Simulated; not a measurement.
The reference is Ag in the fcc (Cu type) structure (space group Fm-3m, No. 225; a = 4.1483 Å; relaxed with 0.1 eV smearing). Axes: x, y, z lie along the cube axes.

Structures relaxed with PBE, no SOC.

Base:

Simulated powder pattern, Cu Kα1, λ = 1.54056 Å (kinematic, ideal powder, no thermal factors, no anomalous dispersion; the 10 strongest lines at most, above 2 %, up to 2θ = 90°):

```tsv
2θ (°)	I/Imax (%)	hkl
37.52	100	(111)
43.60	48	(200)
63.36	30	(220)
76.03	35	(311)
80.07	10	(222)
```

After one change:

Simulated powder pattern, Cu Kα1, λ = 1.54056 Å (kinematic, ideal powder, no thermal factors, no anomalous dispersion; the 10 strongest lines at most, above 2 %, up to 2θ = 90°):

| 2θ (°) | I/Imax (%) |
|---|---|
| 37.49 | 100 |
| 43.37 | 33 |
| 43.95 | 16 |
| 63.01 | 10 |
| 63.45 | 20 |
| 75.68 | 23 |
| 76.50 | 11 |
| 79.99 | 10 |

**Question.** Name the change that was made.
A) biaxial strain +1.00 %, plane normal [001], relaxed out of plane
B) biaxial strain +2.00 %, plane normal [001], relaxed out of plane
C) biaxial strain −2.50 %, plane normal [001], relaxed out of plane
D) biaxial strain +0.50 %, plane normal [001], relaxed out of plane

**Answer.** D, biaxial strain +0.50 %, plane normal [001], relaxed out of plane. Its volume per atom is 17.89 Å³ against 17.85 Å³, and its space group is I4/mmm (No. 139).

Stability against distortions was not tested.
